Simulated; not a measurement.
Consider this model of amorphous W24O72.

```
WO3
1.0
   10.98902     0.07549    -0.04750
    0.07549    11.56743     0.03709
   -0.04750     0.03709    11.25593
W O
24 72
Direct
  0.36988   0.96806   0.63097
  0.90360   0.92330   0.92652
  0.48377   0.31318   0.07107
  0.85180   0.10482   0.38322
  0.23993   0.43334   0.58591
  0.37914   0.61956   0.93064
  0.07170   0.59255   0.03754
  0.75465   0.51295   0.10162
  0.14887   0.26776   0.00937
  0.27376   0.96750   0.19146
  0.88022   0.20732   0.07202
  0.22978   0.81812   0.46201
  0.84446   0.63833   0.78985
  0.87841   0.31925   0.75256
  0.76779   0.85817   0.41972
  0.64435   0.11934   0.86921
  0.51316   0.26064   0.60793
  0.33763   0.52871   0.27110
  0.99239   0.62658   0.46983
  0.06108   0.16777   0.54771
  0.53718   0.58186   0.64126
  0.23295   0.95400   0.92433
  0.55080   0.77100   0.18345
  0.74532   0.40829   0.44363
  0.31053   0.27723   0.05585
  0.67964   0.64168   0.15888
  0.03425   0.14474   0.38847
  0.53190   0.70895   0.56524
  0.00483   0.21996   0.70570
  0.09285   0.72490   0.10116
  0.53704   0.38477   0.69679
  0.61696   0.42117   0.07929
  0.83144   0.34976   0.12107
  0.16828   0.06027   0.58065
  0.45913   0.69486   0.04748
  0.29261   0.68938   0.41467
  0.50005   0.90375   0.68236
  0.06321   0.91039   0.87432
  0.87660   0.83861   0.04809
  0.98047   0.63248   0.90539
  0.92741   0.54942   0.11910
  0.75002   0.27659   0.83315
  0.60639   0.15846   0.71115
  0.22076   0.40917   0.73550
  0.60219   0.28839   0.47964
  0.80836   0.26350   0.39155
  0.90787   0.93914   0.37994
  0.16966   0.14543   0.91420
  0.14458   0.96015   0.08648
  0.06623   0.77238   0.48993
  0.12931   0.31218   0.53034
  0.73964   0.87071   0.56764
  0.62276   0.86055   0.08646
  0.93262   0.05439   0.00817
  0.70641   0.03224   0.39088
  0.34910   0.00302   0.03301
  0.53853   0.01883   0.90355
  0.25333   0.83240   0.62597
  0.72246   0.46004   0.29787
  0.45771   0.63699   0.79012
  0.82693   0.78927   0.82597
  0.11640   0.42299   0.99031
  0.52939   0.24750   0.93069
  0.53434   0.20931   0.16793
  0.86764   0.12598   0.21890
  0.91700   0.65684   0.65245
  0.04643   0.59132   0.33337
  0.27497   0.46353   0.40048
  0.36322   0.31741   0.55695
  0.96117   0.26603   0.93686
  0.88056   0.49379   0.47428
  0.68962   0.60127   0.73194
  0.84740   0.71644   0.41694
  0.73168   0.15984   0.01863
  0.22151   0.55301   0.16117
  0.11395   0.54695   0.56150
  0.06456   0.22122   0.13574
  0.80590   0.33556   0.61062
  0.41866   0.11559   0.59814
  0.63241   0.81112   0.32577
  0.29206   0.81403   0.91293
  0.90998   0.46708   0.78181
  0.41420   0.47533   0.96613
  0.18713   0.89220   0.31585
  0.76475   0.55750   0.95126
  0.37864   0.53423   0.60121
  0.41853   0.40875   0.21043
  0.45964   0.63291   0.27180
  0.77556   0.01609   0.84596
  0.41309   0.86463   0.21218
  0.29047   0.10185   0.25034
  0.63235   0.50538   0.52108
  0.89435   0.10732   0.54857
  0.36271   0.92780   0.46625
  0.21553   0.61153   0.92511
  0.29125   0.00504   0.78001
```

Methods: PBE, scalar-relativistic without spin-orbit coupling; r2SCAN, scalar-relativistic without spin-orbit coupling; HSE06, scalar-relativistic without spin-orbit coupling. Neutral PBE cell, which sets geometry, pressure and energy: sampling: a 2×2×2 Γ-centred mesh; Fermi-Dirac width 0.02 eV; no spin polarisation. Exact exchange is cut at the faces of this 11 Å cell, which leaves hybrid gaps a finite-size error.

It comes from a melt-quench run on a machine-learned potential (CHGNet), relaxed afterwards by DFT. O atoms were pushed apart during the dynamics, to hinder bonds among them. The hot cell started wider than the set density and was brought back towards it in steps. It is the lowest in DFT energy of 4 quenches. It is a model cell: composition and starting density were chosen by hand, and all elements were melted together. No dispersion term was used. The quench was far faster than any real one, so the model tends to hold more defects than a real film. A cell of this size samples the disorder only roughly. The volume was held where the preparation left it and the shape relaxed. Cycles of charging lowered its energy after that relaxation.

Question: Give the pressure, the energy against reference phases and the spacing of the highest filled and lowest empty levels.

Answer: 
| Property | Value |
|---|---|
| Pressure on a 2×2×2 Γ-centred mesh | 1.44 GPa |
| Largest force and stress component on that mesh (the relaxation ran on the zone centre alone) | 0.09 eV/Å and 2.1 GPa |
| Energy relative to WO3 (P4/nmm) (lowest mix at this level among the phases computed, not always the ambient ones) | 0.125 eV/atom |
| Level gap on a 2×2×2 Γ-centred mesh (PBE) | 1.87 eV |
| Level gap at the zone centre (PBE) | 1.92 eV |
| Level gap at the zone centre (r2SCAN) | 2.21 eV |
| Level gap at the zone centre (HSE06) | 3.17 eV |
| Distance between the nearest levels spread over more than a fifth of the atoms or a third of the atoms of their main element (six at least) (PBE, zone centre) | 2.17 eV |

Question: At PBE and the zone centre, how localised are the states just below and above the Fermi level (participation number: the atoms over which a state spreads)?

Answer: The highest filled state is spread over 12.3 atoms' worth, largest on O70, with weights by element (charge in smoothed Voronoi cells) O 0.98, W 0.02. The lowest empty state is spread over 15.5 atoms' worth, largest on W19, with weights by element (charge in smoothed Voronoi cells) W 0.60, O 0.40.

At PBE the levels at the filled edge of the gap are localised (band-tail or defect states).

Neighbours within W-W 3.04 Å, W-O 2.62 Å, O-O 1.58 Å count as bonded. Two cations that share two anions don't count as bonded, nor two that share one unless they lie closer than W-W 2.95 Å.

Added carriers, by PBE, scalar-relativistic without spin-orbit coupling run with an electronic-structure code on the zone centre alone. Charged cells keep the cell fixed and stand in a uniform background, with no image correction, at a width of 0.01 eV; where the count is odd the moment is locked at 1 μB, unless the neutral cell bore moments. Each starts from the undistorted neutral geometry alone. PBE's self-interaction favours spread-out carriers, so it can miss traps that a hybrid finds.

Question: What happens at PBE when the cell takes an extra electron and the atoms relax?

Answer: Relaxation lowers the charged cell by 0.17 eV. The largest moves are O79 0.26 Å, O69 0.22 Å, O94 0.17 Å, O44 0.16 Å. The level that holds the added charge spreads over 14.0 atoms' worth, most on W24 (weight 0.15): a partly localised carrier. Bonds broken: W18-O36. Made neutral again at that geometry, the cell lies +0.19 eV from the neutral start.

Question: What happens at PBE when the cell takes a hole and the atoms relax?

Answer: Relaxation lowers the charged cell by 0.29 eV. The largest moves are O54 0.33 Å, O39 0.29 Å, O70 0.16 Å, O74 0.13 Å. The level that was emptied spreads over 3.9 atoms' worth, most on O70 (weight 0.43): a localised (trapped) carrier, which neighbours of that atom can share. No bond crosses its cut-off with a change of over 0.15 Å (metal-metal contacts aside). Made neutral again at that geometry, the cell lies +0.81 eV from the neutral start (a closed shell was imposed there, with levels 0.36 eV apart, so this is an upper bound).

Ahead of the cycles of charging, a PBE run started with 1 μB on atoms that lack a bond or may hold spare charge lost its moments; other starts weren't tried.
